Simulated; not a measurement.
Relaxation of the outer planes of the (0001) surface of rhombohedral Bi in its 1x1 cell, outermost plane spacing 2.24 Å in the ideal cut. This cut runs through the bilayers of Bi, not between them as at the natural surface.

Level of theory: PBE with D3(BJ) dispersion (plane waves to 420 eV, PAW).

Slab: 6 atoms, 10.0 Å thick at the start (thin: gaps and levels are the slab's own); k 10x10x1, smearing 0.1 eV, dipole-corrected; all atoms relaxed; symmetry of the start imposed; no spin, no spin-orbit, no U.

| plane | atoms | bulk spacing to the next (Å) | relaxed spacing (Å) | change (%) | rumpling (Å) |
|---|---|---|---|---|---|
| 1 | Bi | 2.240 | ? | ? | 0.00 |
| 2 | Bi | 1.644 | 2.355 | 43.2 | 0.00 |

**Question.** What belongs in the gaps?

**Answer.** 
- 1, relaxed spacing (Å): 1.632
- 1, change (%): -27.2

The six planes of this thin slab pair up anew into three whole bilayers, so short and long spacings swap places. These large changes are not the relaxation of the natural surface, which is cut between bilayers.
